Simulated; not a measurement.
A self-consistent single point of Fe (Im-3m, 1 atom in the cell) with the unnamed code.

Level of theory: PBE (plane waves, PAW; the unnamed code).

The change in words: lattice scaled by 0.98. Reference geometry:
```xyz
1
Lattice="-1.4350 1.4350 1.4350 1.4350 -1.4350 1.4350 1.4350 1.4350 -1.4350" Properties=species:S:1:pos:R:3 pbc="T T T"
Fe     0.0000     0.0000     0.0000
```
Moments meant for the start (each program seeds them in its own way; μB, in the order of the atoms Fe): 2.5.

Reference input (self-consistent single point, DFT, PBE, plane waves, default PAW files): kpoints.mp_grid.grid = 11 11 11; hamiltonian.xc = pbe; hamiltonian.pseudopotentials = {kind: paw} (the program's default PAW files); magnetization.spin_polarized = true; scf.occupations.method = fermi_dirac; scf.occupations.width = 0.1 eV. This run's input differs from it in these lines:

```diff
@@ -3,5 +3,5 @@
   lattice:
-    - [-1.43500000, 1.43500000, 1.43500000]
-    - [1.43500000, -1.43500000, 1.43500000]
-    - [1.43500000, 1.43500000, -1.43500000]
+    - [-1.40630000, 1.40630000, 1.40630000]
+    - [1.40630000, -1.40630000, 1.40630000]
+    - [1.40630000, 1.40630000, -1.40630000]
   atoms:
```

Output (repeated stretches shortened):

```
SCF iter   1: F=—  HF=-4480.580232 eV  |F-HF|=—  |Δ(HF+E_count)|=         —  Δρ=9.28e-2 (↑9.28e-2 ↓7.23e-2)  dr2=1.75e0  dr2_m=1.02e-1  M=2.062 μB ∫|m|=2.088 μB  β_m=0.30  ethr=3.10e-3  ⟨swp⟩=4.7  Hψ=7544  notcnv=0
Mixer restart at iter 1: flushing history
all-band conjugate gradients solve this SCF's bands
preconditioner: auto → none
   [... lines left out ...]
SCF iter   8: F=—  HF=-4480.493821 eV  |F-HF|=—  |Δ(HF+E_count)|=   1.12e-7  Δρ=7.12e-6 (↑7.12e-6 ↓3.77e-6)  dr2=1.85e-9  dr2_m=1.99e-9  M=2.183 μB ∫|m|=2.289 μB  β_m=0.89  ethr=2.85e-10  ⟨swp⟩=2.3  Hψ=2413  notcnv=0  defer=52
SCF iter   9: F=-4480.493821 eV  HF=-4480.493821 eV  |F-HF|=4.37e-10  |Δ(HF+E_count)|=   8.80e-9  Δρ=1.97e-6 (↑1.97e-6 ↓9.71e-7)  dr2=5.66e-10  dr2_m=3.56e-11  M=2.183 μB ∫|m|=2.289 μB  ethr=1.16e-11  ⟨swp⟩=3.2  Hψ=5256  notcnv=0
SCF 1 converged in 9 iterations: F = -4480.493821 eV  dr2 = 5.66e-10
Magnetization: 2.1829 μB (9.0914 up, 6.9086 down)
Absolute magnetization: 2.2890 μB (∫|ρ↑−ρ↓|, with the PAW one-centre terms)
Spin contamination: 0.0347 ħ² per cell (⟨S²⟩ above its minimum at these occupations)
Per-site moments (μB) at R_I (Å): [(2.2227020985425803, 1.0047605084071962)]
Free energy (F): -4480.493821 eV
Internal energy: -4480.460646 eV  (E = F + TS)
E sigma→0 (E₀):  -4480.477233 eV
Entropy (-TS):   -0.033175 eV (-33.175 meV/atom)
Fermi energy:    19.050996 eV
--- Forces (eV/Å), atoms counted from 1 ---
  atom   1  Fe    -0.00000000     0.00000000     0.00000000
--- Stress (GPa, compression-positive) ---
        5.355297       0.000000      -0.000000
        0.000000       5.355297       0.000000
        0.000000      -0.000000       5.355297
  P = ⅓ Tr σ = 5.3553 GPa (53.553 kbar)
  The stress holds the Pulay correction. Without it, at fixed plane waves, as pw.x and ABINIT print it: P = 5.2544 GPa
```

The run converged in 9 iterations. Against the reference run the free energy goes down by 3.8 meV/atom, the pressure goes from -6.38 to 5.36 GPa and the size of the net moment goes from 2.25 to 2.18 μB/atom.

The starting cell has typed, rounded lattice constants, without a prior relaxation at this level. For this run, on top of that: lattice scaled by 0.98. With one magnetic atom in the cell only a parallel order is possible. With a pressure of about 5 GPa the cell is away from its equilibrium volume at this level. The unnamed code's pressure includes its estimate of the finite-basis (Pulay) stress.

Keys are those of the unnamed code.
